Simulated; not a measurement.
## PBE against PBEsol: Li, x(Na) = 0.75, 4 atoms, R-3m

The reference is Li in the bcc (W type) structure (space group Im-3m, No. 229; a = 3.435 Å).

(Cell as relaxed with PBE.)

Levels (PAW): PBE (420 eV, without spin-orbit coupling); PBEsol (420 eV, spin-orbit coupling left out).

Each level relaxes its own structure.

```tsv
base	PBE	PBEsol
volume per atom	20.27 Å³	20.25 Å³
lattice parameter a	3.435 Å	3.434 Å
band gap	zero	zero
```

The change: Na replaces 75.0 % of the Li, ordered in a cell of 4 atoms (starting symmetry R-3m) and fully relaxed.

```tsv
quantity	PBE	PBEsol
band gap	zero	zero
volume per atom	32.66 Å³	32.17 Å³
mixing energy (to 0.01 eV only: unlike meshes or grids)	+0.04 eV/atom	+0.03 eV/atom
```

PBE's volume per atom lies 0.49 Å³ above PBEsol's (1.5 %); the two agree on the band gap. Neither level is exact; PBEsol is the comparison here, not a measurement.

These are small ordered cells, not random alloys; other orderings at the same x differ. Whether these cells are dynamically stable was not tested.
